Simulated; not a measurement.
```
CELL_PARAMETERS angstrom
      3.56234     0.00000     0.00000
     -1.78117     3.08507     0.00000
      0.00000     0.00000    23.29251
ATOMIC_POSITIONS crystal
  Pb 0.00000 0.00000 0.00063
  Pb 0.66667 0.33333 0.12563
  Pb 0.33333 0.66667 0.24980
  Pb 0.00000 0.00000 0.37492
  Pb 0.66667 0.33333 0.50008
  Pb 0.33333 0.66667 0.62520
  Pb 0.00000 0.00000 0.74937
  Pb 0.66667 0.33333 0.87437
```

All values below come from PBE (plane waves to 420 eV, PAW). Spin–orbit coupling is left out; it is strong in Pb and can change small energy differences between stackings. Its k-point mesh 27×27×6, Fermi–Dirac width 0.1 eV.

Q: Which polytype is this, and how does it compare with the cubic form?

A: Pb 8H (hcccccch), stacking ACBACBAC, hexagonality 25 %, space group P-3m1 (a stacking that need not occur in nature); +4 meV/atom against 3C, layer spacing over a = 0.8173 (ideal 0.8165).
